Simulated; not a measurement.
monolayer GaS under biaxial strain, atoms relaxed at each strain; no spin-orbit coupling. Depth of the valence edge below the vacuum level, read on the runs' k-meshes; the valley that forms the edge may change with strain.

Level of theory: PBE (plane waves to 420 eV, PAW).

```tsv
run	strain (%)	valence edge below vacuum (eV)
-4 %	-4	6.46
-2 %	-2	6.35
+0 %	0	?
+2 %	2	6.14
+4 %	4	6.07
+6 %	6	6.02
```

Task: Fit a straight line y = a·x + b by least squares to the 5 complete rows (x: strain (%); y: valence edge below vacuum (eV)).

Result: the means are x̄ = 1.20 and ȳ = 6.2080; Σ(x − x̄)² = 68.800 and Σ(x − x̄)(y − ȳ) = -3.1080, so a = -0.045 and b = ȳ − a·x̄ = 6.262. The largest residual is 0.032. On average over this range, the edge moves up towards the vacuum level by 0.045 eV for each 1 % of tensile biaxial strain; the steps shrink as the sheet is stretched.

Task: What does the line predict for the withheld row, +0 %, and what did the calculation give?

Result: the line gives 6.26; the calculation gave 6.23, a miss of -0.03, as large as the largest residual of the fit. It comes from curvature more than rounding: the rows lie above the line at both ends of the range and below it in between.
